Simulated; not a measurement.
Consider KCl in the rock salt structure (space group Fm-3m, No. 225; a = 6.2437 Å). Axes: x, y, z lie along the cube axes.

The values are results of PBEsol (PAW, no SOC), not measurements.

A first run, uniaxial strain ε_zz = +0.99 %, gives secant values C11 ≈ 40 GPa and C12 ≈ 6.0 GPa from its stress. A second run applies isotropic strain −2.25 %.

### Question
What does linear elasticity predict for the bulk modulus −ΔP/(ΔV/V₀) in the second run, and what does the run give?

### Answer
Linear elasticity: (C11 + 2 C12)/3 = 17 GPa. The run gives 23 GPa; any difference comes from nonlinear terms at these strains and numerical noise.

No phonon test of stability was made.
